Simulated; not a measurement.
# ZnSiP2, pressure series

The reference is ZnSiP₂ in the chalcopyrite structure (space group I-42d, No. 122; a = 5.4187 Å, c = 10.5394 Å).

Cell and atoms are relaxed at each pressure.

Level of theory: plane-wave PAW DFT at the PBE level (unnamed code 420 eV), scalar-relativistic without spin-orbit coupling.

| pressure (GPa) | band gap (eV) |
|---|---|
| -2 | 1.41 |
| -1 | 1.38 |
| 0 | 1.36 |
| 1.8 | ? |
| 4.2 | 1.25 |
| 9 | 1.14 |
| 18 | 0.97 |

### Question
Fit E_g = E₀ + αP + βP² to the rows shown and predict the withheld row.

### Answer
Least squares on the printed values gives E₀ = 1.36 eV, α = -26.4 meV/GPa, β = 0.28 meV/GPa² (largest residual 0.00 eV); this predicts 1.31 eV, and the run gives 1.31 eV, in agreement.

Load acts through the strain it causes; cell and atoms are relaxed under it. No phonon test of stability was made. Competing high-pressure phases were not computed.
